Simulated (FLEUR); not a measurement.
Worked example: self-consistent single point of Ca3Tl (Fm-3m, 4 atoms in the cell) in FLEUR.

Computed with FLEUR with LDA (Perdew-Zunger), all-electron FLAPW (FLEUR), scalar-relativistic valence.

```xyz
4
Lattice="0.0000 4.0258 4.0258 4.0258 0.0000 4.0258 4.0258 4.0258 0.0000" Properties=species:S:1:pos:R:3 pbc="T T T"
Ca     4.0258     4.0258     4.0258
Ca     2.0129     2.0129     2.0129
Ca     6.0387     6.0387     6.0387
Tl     0.0000     0.0000     0.0000
```

Reference input (self-consistent single point, DFT, PBEsol, all-electron FLAPW (FLEUR), scalar-relativistic valence): Kmax = 3.8 1/bohr; GmaxXC = 15.2 1/bohr; xcFunctional = PBEs; jspins = 1; l_soc = F; mode = gauss; fermiSmearingEnergy = 0.00499791 Htr; mesh (inpgen div1-3) = 7 7 7; inpgen gamma flag = false; Gmax = 15.2 1/bohr; numbands = 0; maxIterBroyd = 25. This run's input differs from it in these lines:

```diff
@@ -16,3 +16,3 @@
 &comp jspins=1 /
-&exco xctyp='PBEs' /
+&exco xctyp='pz' /
 &kpt div1=7 div2=7 div3=7 /
@@ -29,3 +29,3 @@
       <coreElectrons ctail="T" frcor="F" kcrel="0" coretail_lmax="0"/>
-      <xcFunctional name="PBEs" relativisticCorrections="F"/>
+      <xcFunctional name="pz" relativisticCorrections="F"/>
       <magnetism jspins="1"/>
```

The program printed (abridged):

```
 Iteration:     1   Distance:       4.05720650 me/bohr^3
 Iteration:     2   Distance:       3.79188645 me/bohr^3
 Iteration:     3   Distance:       1.19176715 me/bohr^3
 Iteration:     4   Distance:       0.38383216 me/bohr^3
 Iteration:     5   Distance:       0.35876769 me/bohr^3
   [... 6 lines left out ...]
 Iteration:    12   Distance:       0.00021167 me/bohr^3
 Iteration:    13   Distance:       0.00007521 me/bohr^3
 Iteration:    14   Distance:       0.00005776 me/bohr^3
 Iteration:    15   Distance:       0.00000367 me/bohr^3
 Run finished successfully
 Stop message:
   Structural relaxation: Done

[file out, last iteration]
             iter=     16
[...]
          total density-effective poten   -3.9258051734E+04
          total charge density-energy d   -4.7440224238E+02
 Updated energy parameters for spin:           1
[...]
 fermi energy and band-weighting factors:
    0.323983

[...]
FERMIE:
          first approx. to ef    (T=0)  :   0.188765 htr   (energy of the highest occ. eigenvalue)
          number of occ. states  (T=0)  :        432
          first approx. to seigv (T=0)  : -20.877191 htr
          sum of weights of occ. states :  21.562682
          sum of semicore charge        :   0.000000 e
          fermi energy=   0.18966 har   work function=  -5.16098 ev
          number of valence electrons=  43.00000
   [... lines left out ...]
          total moment                 =     0.00000
 Direct bandgap for spin            1 :    1.7299187971403729E-002  Htr
 ---->    free energy=                    -22314.2764620268 htr
   [... lines left out ...]
 TOTAL FORCE FOR ATOM TYPE=  1  X=  7.608   Y=  7.608   Z=  7.608
                       FX_TOT= 0.000000 FY_TOT= 0.000000 FZ_TOT= 0.000000
 TOTAL FORCE FOR ATOM TYPE=  2  X=  3.804   Y=  3.804   Z=  3.804
                       FX_TOT= 0.000000 FY_TOT= 0.000000 FZ_TOT= 0.000000
 TOTAL FORCE FOR ATOM TYPE=  3  X=  0.000   Y=  0.000   Z=  0.000
                       FX_TOT= 0.000000 FY_TOT= 0.000000 FZ_TOT= 0.000000
 Structural relaxation: Done
```

The run converged in 15 iterations. FLEUR gives forces in its relaxation mode, with a further iteration, so its stop message speaks of a relaxation. 

The starting cell comes from a database of computed structures (which also holds hypothetical and non-ambient phases and stackings), without a prior relaxation at this level. Spin-orbit coupling is off. Values depend on the basis (sphere radii, cutoffs, local orbitals), which need not be converged. The log's line on a gap gives a spacing of levels on this mesh, which the program prints for metals too. Its "work function" is only the Fermi energy with the sign reversed, since a bulk cell has no vacuum level. Its "free energy" is the internal energy, since the program counts no entropy term in the mode gauss.

Cost on one core of a shared machine: roughly 90 s.
